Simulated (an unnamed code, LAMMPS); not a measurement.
Crystalline Si, 1000 atoms, one frame of classical dynamics at 450 K, cell scaled from the potential's lattice parameter to the PBE one and held. Cell 27.35 × 27.35 × 27.35 Å, Si1000, 1000 atoms. Prepared with modified Tersoff potential of Kumagai et al. (Si.tersoff.mod) in LAMMPS: 30 ps at 450 K at fixed volume, last frame. The 60 atoms nearest one atom, with forces from PBE, support functions at accuracy medium on the grid of 420 eV (unnamed code) on the whole cell:

```tsv
x (Å)	y	z	Fx (eV/Å)	Fy	Fz
0.000	0.000	0.000	0.60	-0.33	0.92
-1.350	1.460	-1.222	1.18	0.38	-0.09
1.496	-1.271	-1.406	-0.56	0.18	0.32
1.492	1.277	1.443	-0.14	-0.43	-0.07
-1.325	-1.388	1.556	0.58	0.55	-1.28
-2.620	0.256	-2.592	-0.74	-2.15	-0.17
-2.573	-2.752	0.115	-0.10	0.59	-0.88
0.125	-2.579	-2.786	-0.99	0.67	-0.02
-2.589	0.084	2.792	-0.44	0.43	-0.39
0.037	2.704	-2.718	0.27	0.17	-0.37
2.647	-2.817	-0.076	1.54	0.61	0.95
2.858	2.617	0.067	-1.07	0.92	-0.44
-2.682	2.832	0.034	0.20	0.47	0.80
0.067	-2.611	2.916	0.08	-1.25	0.20
0.202	2.760	2.784	0.38	-0.29	0.31
2.966	0.137	-2.627	-0.76	-0.02	-0.57
2.900	-0.148	2.817	-0.33	0.55	-0.72
-1.263	-3.962	-1.443	0.14	-0.75	0.71
-3.953	-1.411	-1.345	-0.07	0.79	0.32
-1.077	4.079	1.398	-1.39	0.60	-0.39
-1.415	-1.093	-4.092	0.89	-1.19	0.14
-4.040	1.412	1.394	0.24	0.30	0.26
1.427	4.058	-1.397	0.40	-0.05	0.78
-1.261	1.477	4.128	-0.01	0.24	-0.36
1.459	-4.072	1.545	-0.53	0.64	0.00
1.422	-1.242	4.248	0.34	-0.55	-0.24
1.629	1.477	-4.132	-0.58	0.00	0.69
4.281	-1.439	1.355	-1.03	-0.73	0.04
4.296	1.500	-1.319	0.63	-0.50	-0.06
0.078	-5.325	0.128	-0.69	-0.08	-0.35
-5.383	0.042	0.018	1.04	-0.64	-0.08
0.130	0.179	-5.393	-0.94	0.30	0.35
0.115	0.223	5.491	-0.19	-0.52	-0.05
0.192	5.548	0.034	-0.48	-0.74	-0.53
5.587	-0.009	0.015	0.41	0.58	0.31
-3.970	1.520	-3.890	-1.64	0.34	-0.59
-3.882	-1.339	4.071	-1.27	0.08	0.62
-3.906	-4.064	1.427	-1.30	-0.46	0.28
1.461	-3.989	-4.017	0.03	-1.21	-0.19
4.133	-1.281	-4.060	0.41	0.40	-0.21
-1.341	4.150	-4.052	0.09	0.15	-0.24
4.168	4.062	1.306	0.56	-0.11	0.84
4.105	1.337	4.155	1.02	0.13	-0.09
-3.992	4.298	-1.286	-0.49	-0.81	-0.28
4.212	-4.116	-1.350	-1.11	0.76	-0.29
1.644	4.066	4.182	-1.10	0.24	-0.53
-1.335	-4.101	4.308	0.47	-0.01	-0.81
2.788	-2.638	-5.344	-0.59	0.18	-0.97
-2.707	-2.759	-5.344	0.66	0.31	-0.46
-5.370	-2.780	-2.702	0.66	-0.39	0.32
-2.625	5.454	2.707	1.16	0.18	0.33
5.423	-2.667	-2.750	1.19	-0.20	0.44
-5.375	-2.723	2.827	1.09	-0.28	-0.32
-5.352	2.827	2.830	-0.26	-0.14	-1.03
-2.685	2.761	5.461	0.47	0.41	0.53
-2.645	-2.613	5.558	0.32	-0.40	-0.18
-2.659	-5.476	2.805	0.42	0.40	0.42
-2.765	2.802	-5.428	0.90	0.08	0.65
2.837	-5.467	-2.662	-0.76	-0.01	-0.03
2.777	5.462	-2.737	-0.25	-0.37	-0.29
```
